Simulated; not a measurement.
Consider ZnS in the wurtzite structure (space group P6_3mc, No. 186; a = 3.806 Å, c = 6.245 Å).

Now apply this change: every lattice vector is shortened by 2.71 %, atoms relaxed at fixed cell.

Levels (PAW): r2SCAN (500 eV, no spin-orbit coupling); HSE06 (420 eV, without spin-orbit coupling).

The geometry is relaxed with r2SCAN.

| Quantity | Value |
|---|---|
| r2SCAN lowest conduction level above the VBM at special points | Γ 3.18 eV; M 3.94 eV; L 3.94 eV |

**Question.** How does going to HSE06 change the lowest conduction level above the VBM at special points?

**Answer.** The lowest conduction level above the VBM at special points becomes Γ 3.85 eV; M 4.69 eV; L 4.67 eV (r2SCAN: Γ 3.18 eV; M 3.94 eV; L 3.94 eV).

Single points use the geometry relaxed with r2SCAN. The band gap is direct at Γ at both levels; the M and L values lie above the conduction-band minimum. The change is an imposed strain. No phonon test of stability was made.
